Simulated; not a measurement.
```yaml
crystal:
  lattice:
    - [3.15583, 0.00000, 0.00000]
    - [-1.57792, 2.73303, 0.00000]
    - [0.00000, 0.00000, 12.11797]
  atoms:
    - { symbol: S, position: [0.33333, 0.66667, 0.12107] }
    - { symbol: Mo, position: [0.00000, 0.00000, 0.25000] }
    - { symbol: S, position: [0.33333, 0.66667, 0.37893] }
    - { symbol: S, position: [0.66667, 0.33333, 0.62107] }
    - { symbol: Mo, position: [0.00000, 0.00000, 0.75000] }
    - { symbol: S, position: [0.66667, 0.33333, 0.87893] }
```

No spin polarisation.

A single point on MoS2 with a change (two layers a cell, second turned by 180° and shifted by [0, 0], start P6_3/mmc), its geometry relaxed with PBE-D3(BJ). Mo sits above Mo here: a hypothetical stacking, not that of natural 2H-MoS2 (same space group), where Mo sits above S.

Calculations: plane-wave PAW DFT at the r2SCAN level (unnamed code 500 eV), scalar-relativistic without spin-orbit coupling. Γ-centred 12×12×3 mesh, Fermi–Dirac width 0.05 eV.

Q: Predict the band gap, gap character and width of the top valence band.

A: The band gap comes out as 0.93 eV. The gap character (in this cell's own zone, which can be folded) comes out as indirect, Γ → K–Γ (47 % along) and the width of the top valence band is 1.68 eV.

Some levels are single points on a geometry relaxed with another level. No symmetry-breaking start was tried, so stability is untested.
